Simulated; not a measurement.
Structures of equal composition on the (0001) surface of 4H silicon carbide (Si plane on top): (√3x√3)R30° B adatom at H3; (√3x√3)R30° B adatom at T4. The slabs share one bottom face, and each structure is named by its start. These are constructed structures in small cells; real faces may alloy, dewet or reconstruct in larger ones, and not all known structures of the face are among them. Slabs of about 10 Å with all that they carry, Fermi-Dirac smearing of 0.025 eV. Bottom of the slabs: H caps. Relaxed from the named starts with such symmetry as they have, on meshes of like density; energies extrapolated to zero smearing; no spin-orbit coupling, no U. Spin-polarised runs, if any, are marked in brackets, and their order is one that fits the cell; the others ran without spin. Where a second, spin-polarised start was run, the lower counts.

Host crystal: 4H silicon carbide, with a band gap (PBE, scalar-relativistic without spin-orbit coupling).

All values below come from r2SCAN, at the PBE geometry (plane waves to 500 eV, PAW).

Q: Put the candidates in order of energy per 1x1 cell, lowest first, for r2SCAN, at the PBE geometry.

A: (√3x√3)R30° B adatom at T4 (0.000 eV, gap 2.76 eV on the mesh), (√3x√3)R30° B adatom at H3 (0.610 eV, gap 1.41 eV on the mesh)
